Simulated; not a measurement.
PBE against r2SCAN: NaF, pressure −1 GPa

Take NaF in the rock salt structure (space group Fm-3m, No. 225; a = 4.702 Å) as the base.

(Cell as relaxed with PBE.)

Levels (PAW): PBE (420 eV, no spin-orbit coupling); r2SCAN (500 eV, no SOC).

Each level relaxes its own structure.

| base | PBE | r2SCAN |
|---|---|---|
| volume per atom | 12.99 Å³ | 12.12 Å³ |
| lattice parameter a | 470.2 pm | 459.5 pm |
| band gap | 6.09 eV | 7.28 eV |

Perturbation: hydrostatic tension (pressure −1 GPa).

```json
[
 {"quantity": "band gap", "PBE": "5.97 eV", "r2SCAN": "7.17 eV"},
 {"quantity": "shift of the gap caused by the change", "PBE": "-0.12 eV", "r2SCAN": "-0.11 eV"},
 {"quantity": "lattice parameter a", "PBE": "473.8 pm", "r2SCAN": "462.4 pm"},
 {"quantity": "gap character", "PBE": "direct at Γ", "r2SCAN": "direct at Γ"}
]
```

PBE's band gap lies 1.20 eV below r2SCAN's; PBE's lattice parameter a lies 11.4 pm above r2SCAN's (2.5 %); the two agree on the gap character. Neither level is exact; r2SCAN is the comparison here, not a measurement.

Load acts through the strain it causes; cell and atoms are relaxed under it. Whether these cells are dynamically stable was not tested.
